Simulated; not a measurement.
Cell and atoms of amorphous Hf28O56 on silicon (110): The frame is taken from a snapshot of dynamics held at 1300 K (mean kinetic temperature of the stretch 1292 K), run with the CHGNet potential and a short-range wall. O atoms were pushed apart under 1.9 Å during the dynamics, to hinder bonds among them. The film was packed at a set density and make-up, and crystal atoms are held in the hot stages. The stretch lasted under a few ps.

```
CELL_PARAMETERS angstrom
     10.94000     0.00000     0.00000
      0.00000     7.73575     0.00000
      0.00000     0.00000    25.52985
ATOMIC_POSITIONS crystal
  Si 0.40282 0.99293 0.01883
  Si 0.04767 0.19857 0.01319
  Si 0.37115 0.46639 0.01983
  Si 0.01450 0.75419 0.00305
  Si 0.89509 0.02674 0.01564
  Si 0.50357 0.20825 0.99904
  Si 0.91831 0.44741 0.01493
  Si 0.47820 0.71416 0.01759
  Si 0.25517 0.98763 0.09492
  Si 0.12591 0.23631 0.09421
  Si 0.25493 0.47964 0.09667
  Si 0.13185 0.76253 0.08179
  Si 0.76132 0.00214 0.08169
  Si 0.62029 0.25102 0.08575
  Si 0.77496 0.48355 0.09008
  Si 0.63258 0.74536 0.08735
  Si 0.37500 0.00000 0.16326
  Si 0.00000 0.25000 0.16326
  Si 0.37500 0.50000 0.16326
  Si 0.00000 0.75000 0.16326
  Si 0.87500 0.00000 0.16326
  Si 0.50000 0.25000 0.16326
  Si 0.87500 0.50000 0.16326
  Si 0.50000 0.75000 0.16326
  Si 0.25000 0.00000 0.23901
  Si 0.12500 0.25000 0.23901
  Si 0.25000 0.50000 0.23901
  Si 0.12500 0.75000 0.23901
  Si 0.75000 0.00000 0.23901
  Si 0.62500 0.25000 0.23901
  Si 0.75000 0.50000 0.23901
  Si 0.62500 0.75000 0.23901
  Si 0.39723 0.01770 0.31068
  Si 0.01283 0.22724 0.31857
  Si 0.38324 0.54782 0.32462
  Si 0.01187 0.74652 0.32210
  Si 0.86560 0.00115 0.31486
  Si 0.49314 0.27821 0.31794
  Si 0.90781 0.47477 0.31601
  Si 0.50664 0.77579 0.32288
  Si 0.32180 0.04779 0.40429
  Si 0.14083 0.24789 0.40319
  Si 0.29060 0.48004 0.41356
  Si 0.17238 0.81374 0.38826
  Si 0.77560 0.04695 0.39602
  Si 0.64079 0.28046 0.37980
  Si 0.77776 0.52655 0.39122
  Si 0.62722 0.74870 0.39282
  Hf 0.37437 0.73391 0.80184
  Hf 0.85054 0.39804 0.89656
  Hf 0.15874 0.94753 0.94946
  Hf 0.47074 0.75087 0.48100
  Hf 0.56421 0.50280 0.71708
  Hf 0.22042 0.97159 0.54624
  Hf 0.04282 0.14457 0.81807
  Hf 0.01766 0.63862 0.82287
  Hf 0.90062 0.89596 0.71856
  Hf 0.41822 0.22968 0.60831
  Hf 0.66509 0.16884 0.72126
  Hf 0.21531 0.39613 0.89620
  Hf 0.20559 0.99198 0.69039
  Hf 0.91195 0.20176 0.49003
  Hf 0.89521 0.43793 0.72549
  Hf 0.94917 0.74714 0.60028
  Hf 0.36322 0.69813 0.61892
  Hf 0.70155 0.43578 0.54171
  Hf 0.97933 0.15555 0.61733
  Hf 0.86410 0.93143 0.90467
  Hf 0.50773 0.92394 0.91177
  Hf 0.20975 0.47226 0.69595
  Hf 0.50692 0.42890 0.91717
  Hf 0.68926 0.68815 0.82748
  Hf 0.36498 0.17232 0.79095
  Hf 0.48590 0.25626 0.48241
  Hf 0.79464 0.72538 0.46884
  Hf 0.66802 0.83600 0.62462
  O  0.67406 0.26262 0.48298
  O  0.15781 0.15560 0.90624
  O  0.34600 0.76695 0.54513
  O  0.53233 0.16616 0.76622
  O  0.71208 0.43037 0.74839
  O  0.89485 0.65026 0.67523
  O  0.87657 0.57658 0.52319
  O  0.47886 0.67286 0.87238
  O  0.05452 0.88552 0.85459
  O  0.95816 0.40407 0.80386
  O  0.51422 0.37273 0.56058
  O  0.90851 0.16019 0.87276
  O  0.17990 0.66649 0.43385
  O  0.88311 0.95918 0.47343
  O  0.71937 0.92887 0.69150
  O  0.81435 0.08776 0.76062
  O  0.32974 0.43477 0.63630
  O  0.28695 0.24188 0.71733
  O  0.54968 0.29004 0.66886
  O  0.28592 0.00298 0.61817
  O  0.04127 0.92239 0.65857
  O  0.41103 0.32192 0.86557
  O  0.55749 0.71341 0.77193
  O  0.79575 0.42023 0.96920
  O  0.35036 0.17176 0.53783
  O  0.49595 0.99645 0.48201
  O  0.12657 0.74693 0.57467
  O  0.72194 0.61209 0.60220
  O  0.36491 0.50780 0.75130
  O  0.06199 0.11345 0.54037
  O  0.24792 0.73950 0.67586
  O  0.21329 0.63899 0.82670
  O  0.32040 0.49551 0.95540
  O  0.10458 0.26369 0.66646
  O  0.86180 0.64869 0.88593
  O  0.55991 0.19165 0.93760
  O  0.03852 0.04167 0.74641
  O  0.67703 0.43784 0.86380
  O  0.05959 0.60146 0.73474
  O  0.54454 0.01331 0.59954
  O  0.27533 0.95277 0.77079
  O  0.87037 0.26676 0.56741
  O  0.34069 0.96937 0.94853
  O  0.83730 0.91931 0.58846
  O  0.69116 0.89285 0.87255
  O  0.05098 0.24597 0.45033
  O  0.04054 0.48251 0.89577
  O  0.53168 0.67352 0.65715
  O  0.19444 0.26554 0.82010
  O  0.42363 0.50495 0.45293
  O  0.54537 0.69460 0.95969
  O  0.85999 0.28410 0.67131
  O  0.40263 0.98330 0.84532
  O  0.77856 0.00601 0.96502
  O  0.83917 0.72721 0.78209
  O  0.64524 0.66407 0.50760
```

The numbers are results of PBE, scalar-relativistic without spin-orbit coupling (plane waves to 420 eV, PAW), not measurements. Sampling: a 1×2×1 Γ-centred mesh; Fermi-Dirac width 0.1 eV; no spin polarisation.

Question: What static pressure (without the ions' kinetic part) does the frame have on this sampling and cutoff?

Answer: 1.21 GPa

Question: Give the DFT forces beside those of the CHGNet potential, and the mean absolute difference of the components.

Answer: 
| atom | Fx | Fy | Fz | Fx CHGNet | Fy CHGNet | Fz CHGNet |
|---|---|---|---|---|---|---|
| Si1 | -3.04 | -3.09 | 0.74 | -3.24 | -3.33 | 0.81 |
| Si2 | 1.36 | 1.46 | -0.82 | 1.32 | 1.65 | -0.91 |
| Si3 | 0.37 | -0.65 | -0.46 | 0.03 | -0.81 | -0.49 |
| Si4 | -1.18 | -1.21 | 0.67 | -0.58 | -0.71 | 0.66 |
| Si5 | -1.90 | -2.84 | -0.91 | -2.29 | -2.75 | -1.03 |
| Si6 | 2.20 | 3.43 | 2.75 | 2.09 | 3.98 | 1.41 |
| Si7 | -1.49 | 1.36 | -0.18 | -1.43 | 1.15 | -0.53 |
| Si8 | 1.76 | 0.58 | 1.87 | 1.17 | 0.46 | 1.04 |
| Si9 | -0.21 | 1.36 | -1.86 | 0.11 | 0.76 | -1.40 |
| Si10 | 1.30 | -0.13 | 0.16 | 0.96 | -0.01 | 0.19 |
| Si11 | -2.35 | 0.39 | -2.37 | -1.45 | 0.65 | -1.48 |
| Si12 | -0.77 | -2.12 | 0.63 | -0.55 | -1.48 | 0.34 |
| Si13 | -1.59 | -0.07 | 1.95 | -0.97 | 0.06 | 1.28 |
| Si14 | 0.99 | -0.25 | -0.92 | 0.72 | -0.22 | -0.55 |
| Si15 | -1.96 | 0.16 | -2.25 | -1.34 | 0.10 | -1.63 |
| Si16 | 0.38 | -0.50 | -0.42 | 0.34 | -0.41 | -0.16 |
| Si17 | 1.35 | -0.11 | 1.62 | 0.78 | -0.03 | 1.15 |
| Si18 | -0.79 | -0.11 | 1.19 | -0.44 | -0.08 | 0.68 |
| Si19 | 1.76 | 0.10 | 1.96 | 0.96 | 0.07 | 1.36 |
| Si20 | 0.39 | 0.22 | -0.46 | 0.20 | 0.13 | -0.33 |
| Si21 | -0.14 | 0.03 | -0.39 | -0.06 | -0.04 | -0.20 |
| Si22 | -0.02 | -0.02 | -0.25 | 0.10 | 0.00 | -0.14 |
| Si23 | 1.09 | 0.02 | 1.83 | 0.75 | 0.08 | 1.27 |
| Si24 | 0.46 | -0.05 | -0.15 | 0.28 | -0.01 | -0.10 |
| Si25 | 0.30 | -0.03 | 0.26 | 0.18 | 0.07 | 0.20 |
| Si26 | 0.36 | -0.14 | 0.38 | 0.20 | -0.13 | 0.21 |
| Si27 | 0.32 | 0.53 | 1.00 | 0.32 | 0.26 | 0.68 |
| Si28 | -0.03 | 0.01 | 0.46 | -0.06 | 0.00 | 0.36 |
| Si29 | -0.30 | -0.09 | -0.45 | -0.22 | 0.00 | -0.19 |
| Si30 | -0.26 | 0.33 | 0.39 | -0.18 | 0.23 | 0.16 |
| Si31 | 0.88 | -0.21 | 0.59 | 0.57 | -0.15 | 0.50 |
| Si32 | -0.25 | 0.04 | 0.78 | -0.09 | 0.07 | 0.41 |
| Si33 | -1.80 | 0.62 | 0.54 | -1.24 | 0.51 | 0.73 |
| Si34 | 0.72 | -0.52 | 0.24 | 0.53 | -0.29 | 0.10 |
| Si35 | -2.08 | -2.00 | -0.39 | -1.42 | -1.61 | -0.27 |
| Si36 | -0.04 | 0.57 | -0.69 | 0.00 | 0.32 | -0.40 |
| Si37 | 1.25 | -0.59 | 0.63 | 1.08 | -0.52 | 0.41 |
| Si38 | 0.78 | 0.71 | -1.23 | 0.51 | 0.45 | -0.72 |
| Si39 | -1.82 | 1.80 | -0.21 | -1.27 | 1.25 | 0.20 |
| Si40 | 1.52 | 0.18 | -1.93 | 0.85 | 0.01 | -1.23 |
| Si41 | -1.18 | -0.50 | -0.42 | -1.05 | -0.21 | -0.97 |
| Si42 | 2.59 | -0.56 | -3.32 | 2.06 | -0.52 | -2.30 |
| Si43 | -0.70 | 1.57 | -0.90 | -0.52 | 1.73 | -0.30 |
| Si44 | 0.25 | 0.82 | -0.75 | -0.04 | 0.48 | -0.34 |
| Si45 | -0.83 | -0.05 | -0.66 | -1.64 | -1.73 | -0.48 |
| Si46 | 0.22 | -0.10 | 0.77 | 1.08 | 0.48 | 0.41 |
| Si47 | -0.19 | -1.83 | -1.53 | -0.53 | -1.09 | -1.38 |
| Si48 | 0.79 | 1.35 | 0.19 | 1.62 | 1.48 | 0.37 |
| Hf49 | -1.08 | 0.20 | 1.43 | -1.03 | -0.11 | 1.48 |
| Hf50 | -0.76 | 0.09 | 0.94 | -0.35 | 0.25 | 1.22 |
| Hf51 | 0.13 | 1.65 | -1.00 | 0.06 | 0.71 | -1.11 |
| Hf52 | 1.32 | 1.37 | -0.19 | 0.58 | 0.61 | -0.16 |
| Hf53 | -5.75 | 2.98 | -1.07 | -4.64 | 2.05 | -0.72 |
| Hf54 | -1.34 | -0.16 | -1.77 | -1.06 | -0.08 | -1.43 |
| Hf55 | -0.41 | -1.40 | 0.42 | -0.35 | -0.95 | 0.36 |
| Hf56 | 2.45 | 1.42 | 0.93 | 2.36 | 0.97 | 1.13 |
| Hf57 | -0.65 | -0.52 | 1.80 | -0.74 | -0.53 | 1.84 |
| Hf58 | 1.98 | -2.94 | 0.39 | 1.86 | -2.63 | 0.11 |
| Hf59 | 3.68 | -2.81 | -0.66 | 2.74 | -1.72 | -0.76 |
| Hf60 | -0.56 | -0.44 | -1.60 | -0.41 | 0.01 | -1.15 |
| Hf61 | -0.90 | 2.40 | 3.35 | -0.42 | 2.38 | 2.84 |
| Hf62 | -2.17 | -1.44 | 0.43 | -0.73 | -0.83 | 0.79 |
| Hf63 | 1.02 | 2.58 | 0.70 | 1.31 | 2.42 | 0.94 |
| Hf64 | 2.08 | -5.07 | -0.42 | 2.01 | -4.36 | -0.16 |
| Hf65 | 0.65 | -0.13 | -0.03 | 0.71 | 0.14 | -0.51 |
| Hf66 | 1.63 | 0.46 | 2.52 | 1.40 | 0.80 | 1.89 |
| Hf67 | -0.61 | 0.85 | 0.22 | -0.30 | 0.73 | -0.08 |
| Hf68 | 0.80 | -1.80 | -0.66 | 0.17 | -1.48 | -0.07 |
| Hf69 | 0.03 | -1.31 | -0.97 | -0.60 | -0.84 | -0.90 |
| Hf70 | -0.43 | -1.09 | 2.64 | -0.38 | -1.00 | 2.50 |
| Hf71 | 1.24 | 3.95 | -0.78 | 0.83 | 2.75 | -0.50 |
| Hf72 | -0.32 | -1.84 | 0.97 | -0.32 | -1.47 | 0.91 |
| Hf73 | -1.71 | 1.43 | 1.71 | -1.49 | 1.22 | 1.36 |
| Hf74 | 0.34 | -2.17 | -0.59 | -0.37 | -1.39 | 0.36 |
| Hf75 | 1.85 | 2.00 | 0.25 | 1.77 | 1.50 | 0.35 |
| Hf76 | -1.50 | 1.63 | -1.73 | -1.64 | 1.39 | -1.92 |
| O77 | 0.28 | 0.74 | 1.67 | 0.15 | 0.42 | 1.42 |
| O78 | -0.22 | 0.76 | -0.06 | -0.20 | 0.07 | 0.62 |
| O79 | 1.40 | -0.59 | -1.27 | 1.18 | -0.43 | -0.59 |
| O80 | -0.03 | 0.24 | 0.86 | 0.13 | 0.09 | 0.72 |
| O81 | 1.56 | -0.60 | 0.25 | 1.49 | -0.42 | 0.42 |
| O82 | -0.65 | 0.77 | -1.10 | -0.65 | 0.93 | -0.94 |
| O83 | -0.14 | 0.33 | -0.02 | -0.19 | 0.68 | -0.01 |
| O84 | -0.19 | 0.63 | -1.84 | -0.02 | 0.73 | -1.60 |
| O85 | -1.58 | 0.85 | 0.49 | -1.37 | 0.76 | 0.41 |
| O86 | -1.11 | -2.24 | -0.63 | -1.01 | -1.87 | -0.56 |
| O87 | 1.91 | 1.56 | -1.30 | 1.72 | 1.02 | -1.08 |
| O88 | -1.02 | -0.48 | 0.55 | -0.64 | -0.39 | 0.19 |
| O89 | 1.51 | -2.08 | 0.27 | 1.36 | -1.53 | 0.04 |
| O90 | 0.01 | -1.17 | 0.88 | -0.67 | -0.55 | -0.07 |
| O91 | -0.29 | -0.09 | -0.06 | -0.02 | -0.23 | -0.02 |
| O92 | 0.26 | 0.78 | 0.77 | 0.26 | 0.75 | 0.53 |
| O93 | -0.48 | 2.81 | -1.12 | -0.42 | 2.17 | -1.00 |
| O94 | 0.39 | -2.76 | -0.13 | 0.21 | -2.59 | 0.10 |
| O95 | 0.49 | 1.00 | 0.22 | 0.46 | 0.89 | 0.33 |
| O96 | 0.56 | 0.59 | 1.19 | 0.38 | 0.32 | 1.13 |
| O97 | -1.84 | 0.02 | -1.52 | -1.71 | 0.10 | -1.18 |
| O98 | -2.17 | 0.11 | -1.23 | -1.71 | 0.04 | -1.12 |
| O99 | 0.36 | -0.29 | -0.27 | 0.46 | -0.31 | -0.23 |
| O100 | 1.51 | -0.22 | 0.19 | 1.47 | -0.13 | 0.30 |
| O101 | -1.55 | 0.09 | -0.70 | -1.50 | 0.13 | -0.61 |
| O102 | 0.76 | -0.23 | 0.00 | 0.49 | -0.12 | -0.51 |
| O103 | -0.83 | 1.03 | 0.01 | -1.11 | 0.85 | 0.20 |
| O104 | 0.63 | -1.54 | -0.11 | 0.48 | -1.47 | -0.28 |
| O105 | 1.42 | 1.07 | -0.55 | 1.29 | 1.25 | -0.56 |
| O106 | 0.74 | -0.83 | 1.64 | 0.49 | -0.60 | 1.64 |
| O107 | 0.35 | -0.90 | 0.77 | 0.39 | -0.48 | 0.49 |
| O108 | -0.12 | -1.02 | 1.20 | -0.22 | -0.68 | 0.69 |
| O109 | -0.51 | -0.49 | -0.72 | 0.04 | -0.52 | -0.37 |
| O110 | -0.41 | 0.69 | -1.23 | -0.59 | 0.22 | -1.37 |
| O111 | -0.45 | 3.08 | -1.91 | -0.55 | 2.65 | -1.76 |
| O112 | 0.82 | -1.92 | -0.19 | 0.58 | -1.65 | -0.32 |
| O113 | 1.53 | -0.08 | 0.29 | 1.31 | -0.38 | 0.10 |
| O114 | -0.14 | 0.91 | 0.37 | -0.05 | 0.80 | 0.01 |
| O115 | 0.80 | -0.91 | 1.11 | 0.66 | -0.93 | 0.94 |
| O116 | 0.01 | -0.84 | 0.82 | 0.08 | -0.67 | 0.92 |
| O117 | 0.33 | -1.55 | -2.34 | 0.03 | -1.24 | -2.19 |
| O118 | -2.21 | 1.42 | -1.35 | -1.72 | 0.95 | -1.04 |
| O119 | 0.34 | -0.73 | 0.86 | 0.41 | -0.53 | 0.64 |
| O120 | -1.09 | 2.63 | 0.39 | -0.96 | 2.51 | 0.39 |
| O121 | -1.01 | 0.70 | 0.09 | -0.59 | 0.54 | -0.15 |
| O122 | 0.08 | 1.02 | 0.70 | -0.45 | 0.91 | 0.66 |
| O123 | 1.32 | -0.44 | -0.66 | 1.22 | -0.37 | -0.81 |
| O124 | -1.23 | 0.22 | 0.11 | -1.19 | 0.05 | 0.46 |
| O125 | 1.07 | 1.29 | -0.54 | 0.74 | 0.93 | -0.51 |
| O126 | -1.80 | -0.61 | 0.10 | -1.07 | -0.63 | 0.09 |
| O127 | 0.44 | 0.44 | -0.77 | 0.38 | 0.33 | -0.27 |
| O128 | -0.52 | -2.14 | -1.35 | -0.48 | -2.12 | -1.27 |
| O129 | 1.53 | -1.25 | 0.97 | 1.39 | -1.23 | 0.71 |
| O130 | 0.86 | 0.67 | 1.21 | 1.04 | 0.36 | 0.77 |
| O131 | 1.19 | -0.15 | -0.42 | 0.91 | -0.18 | -0.52 |
| O132 | -2.29 | -0.07 | 0.48 | -1.29 | -0.11 | 0.07 |
(forces in eV/Å)
Mean absolute difference 0.278 eV/Å against an r.m.s. DFT component of 1.28 eV/Å.
